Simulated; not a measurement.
A periodic model of amorphous silicon carbide (Si60C36):

```xyz
96
Lattice="11.1725 -0.4425 0.1047 -0.4425 11.0924 -0.1455 0.1047 -0.1455 10.8632" Properties=species:S:1:pos:R:3 pbc="T T T"
Si     0.4101     4.5552     1.0580
Si     9.1474    10.0270     8.1690
Si     7.5498     6.3883     4.9870
Si     3.2456    10.7601     5.6869
Si     0.1022     6.8786     0.0836
Si     9.2700     4.0465     0.5266
Si    10.0902     9.3638     3.9441
Si     6.5667     8.3812     1.8950
Si     7.6989     0.8627     2.0387
Si     2.9877     4.4630     1.0706
Si     4.5914     3.6731     4.8307
Si     3.9255     5.6973     9.2203
Si     1.3191    10.0325     3.6156
Si     8.1036    10.2959     6.0994
Si     0.3210     6.2318     8.6610
Si     0.3493     6.5014     5.8149
Si     9.3746     6.6723     1.5138
Si     6.5086     1.2803     5.3867
Si     1.9322     4.4926     8.8601
Si     6.7196     8.4817     5.4538
Si     8.0029     1.0074    10.4718
Si     2.1698     3.3537     6.6927
Si     3.8157     7.3595     1.1553
Si     3.4556     0.0629     1.1541
Si     9.7599     7.0545     4.5717
Si     7.9719     2.0894     7.6797
Si     5.4907    10.5431     7.5920
Si     4.3695     2.2281     7.4759
Si     5.9082     5.0500     3.4279
Si     7.3227     8.1176     9.3586
Si     5.4977     7.3889     7.9909
Si    10.7451     1.8504     2.6063
Si     6.2258    10.2105     9.8124
Si     9.6076     4.5450     8.2455
Si     1.6364     1.7724    10.5837
Si     0.5817     0.4113     1.3407
Si     8.9056     1.0525     4.0268
Si     3.4131    -0.1798     9.0097
Si     3.6551     1.5465     4.1148
Si     2.4360     8.1957     7.5341
Si     5.0106     7.1649     3.0936
Si     9.3883     4.2357     3.9737
Si     8.2938     4.6313     6.2297
Si     7.8863     3.2366     2.2293
Si     9.5579    10.0588     0.0838
Si     0.8807     6.6133     2.7937
Si     7.2958     6.7935     0.3257
Si     3.0570     8.7149     9.9537
Si     8.8143     8.9659     2.0454
Si     0.2111     3.5110     4.4059
Si    10.3704     2.5038     7.5479
Si     9.6863     8.0323     9.5015
Si     0.2022     9.3089     7.9884
Si     4.8411     9.5447     0.7235
Si     0.4534     0.7911     5.8356
Si     5.9424     4.9392     0.1669
Si     4.6200     2.8419     1.3895
Si    11.1633     0.8630     9.0123
Si     5.5237     0.1940     2.8083
Si     1.5833     8.3525     1.1331
C      6.2542     4.3434     8.1506
C      1.3530     7.3601     4.4626
C     10.1298     5.8774     3.0974
C      8.7462     3.7065     9.7272
C      2.1964     0.4273     4.9011
C      6.2270     3.4943     9.4418
C      0.4588     2.6512     6.0694
C      4.3870     8.5612     5.6595
C      4.0794     1.3540     2.3295
C      6.8594     3.5763     6.9686
C      1.8340     4.9333     2.5647
C      1.5423    10.2163     1.7223
C      0.1952    -0.0540     7.5240
C      6.1354     3.9711     1.8227
C      4.1272     5.7301     0.2163
C      3.7267     7.4802     8.7125
C      0.7167     7.5305     7.3499
C      2.7708     4.1597     4.9993
C      1.8531     4.3249     3.9621
C      9.9317    -0.2180     5.0890
C      7.6122     2.6977     9.5253
C      9.5717     0.1651     9.8243
C      5.5098     5.5036     8.1448
C      2.9396     8.8581     5.7987
C      3.4077     0.9999    10.4242
C      5.7034     2.8879     6.1859
C      7.2847     0.4962     6.8955
C      5.0173     2.5879     9.2936
C      1.7647     3.6621    10.6625
C      5.0754     0.2812     4.6422
C      2.0696     8.5286     4.6024
C      5.0902     8.2078     4.5500
C      4.2596     0.3407     7.4681
C      5.3736     8.8262     6.7666
C      4.4980     2.0283    10.4294
C      1.8346     9.5271     8.7747
```

The numbers are results of PBE, scalar-relativistic without spin-orbit coupling (plane waves to 420 eV, PAW), not measurements.

Preparation: random packing, a CHGNet melt and quench, and a DFT relaxation. The hot cell started wider than the set density and was brought back towards it in steps. It is the lowest in DFT energy of 4 quenches. It is a model cell: composition and starting density were chosen by hand, and all elements were melted together. No dispersion term was used. A short ab initio anneal came between quench and relaxation. Its density started from a set value of 2.61 and ended at 2.62 g/cm³. The quench (nominally 210 K/ps over its main leg) was far faster than any real one, so the model tends to hold more defects than a real film. Values belong to this one cell and scatter from quench to quench. Volume and shape were free in the relaxation. On a 2×2×2 Γ-centred mesh force components of up to 0.12 eV/Å stay, since the relaxation ran on one k-point at (1/4, 1/4, 1/4).

Bonds are counted up to Si-Si 2.70 Å, Si-C 2.20 Å, C-C 1.78 Å.

Give the coordination numbers, mean bond lengths and angles.


```json
{
  "Mean coordination of Si": "4.32 (5 with 3, 39 with 4, 9 with 5, 6 with 6, 1 with 7)",
  "Mean coordination of C": "3.69 (11 with 3, 25 with 4)",
  "Mean Si-Si bond": "2.423 Å (spread 0.100 Å, 79 counted)",
  "Mean Si-C bond": "1.919 Å (spread 0.051 Å, 101 counted)",
  "Mean C-C bond": "1.481 Å (spread 0.075 Å, 16 counted)",
  "Bond angle at Si": "mean 104.1°, spread 23.7°",
  "Bond angle at C": "mean 110.7°, spread 13.5°"
}
```
